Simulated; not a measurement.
The reference is SnSe2 in the CdI2 type structure (space group P-3m1, No. 164; a = 3.794 Å, c = 5.742 Å; layered, stacked along the Cartesian z axis). Axes: x lies along a and z along c of the hexagonal cell.

Modification: the cell is compressed by 1.13 % along x with no lateral relaxation, atoms relaxed at fixed cell.

Levels (PAW, earlier PAW set): PBEsol-D3(BJ) (420 eV, no spin-orbit coupling); r2SCAN (500 eV, scalar-relativistic without spin-orbit coupling).

The geometry is relaxed with PBEsol-D3(BJ).

- PBEsol-D3(BJ) gap character: absent
- PBEsol-D3(BJ) band gap: zero

With r2SCAN at the same geometry, the gap character goes from absent to indirect, Γ–C (21 % along) → k = (0.400, 0, -1/3) in the run's primitive reciprocal basis; the band gap changes from zero to 0.35 eV.

Single points use the geometry relaxed with PBEsol-D3(BJ). A case with no gap was solved on a k-mesh chosen for an insulator, which is coarse for it. The cells carry an imposed strain or load. No phonon test of stability was made. The final runs are not spin-polarised. Gaps under 0.05 eV, about the width of the smearing, are given as zero. The reference cell is itself relaxed with PBEsol-D3(BJ), which makes c clearly shorter than measured; layers this close narrow the gap at both levels. Real SnSe2 is a semiconductor, so the zero gap is a miss of the method and its geometry. Labels are those of the standard path for the cell's own space group.
